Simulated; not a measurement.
BaZrO3: response to strain

The reference is BaZrO₃ in the cubic perovskite structure (space group Pm-3m, No. 221; a = 4.227 Å). Axes: x, y, z lie along the cube axes.

Strains are applied to the cell and any free atomic positions relax; under biaxial strain the out-of-plane vector relaxes too.

The values are results of PBE/PAW, no spin-orbit coupling, not measurements.

Notes on the quantities. in-plane stress: mean in-plane stress (compression positive).

| change | band gap | in-plane stress |
|---|---|---|
| base | 3.18 eV | – |
| biaxial strain −3.00 %, plane normal [001], relaxed out of plane | 3.16 eV | +11.6 GPa |
| biaxial strain −2.40 %, plane normal [001], relaxed out of plane | 3.16 eV | +9.0 GPa |
| biaxial strain −1.20 %, plane normal [001], relaxed out of plane | 3.17 eV | +4.2 GPa |
| biaxial strain −0.60 %, plane normal [001], relaxed out of plane | 3.18 eV | +2.0 GPa |

Whether these cells are dynamically stable was not tested.
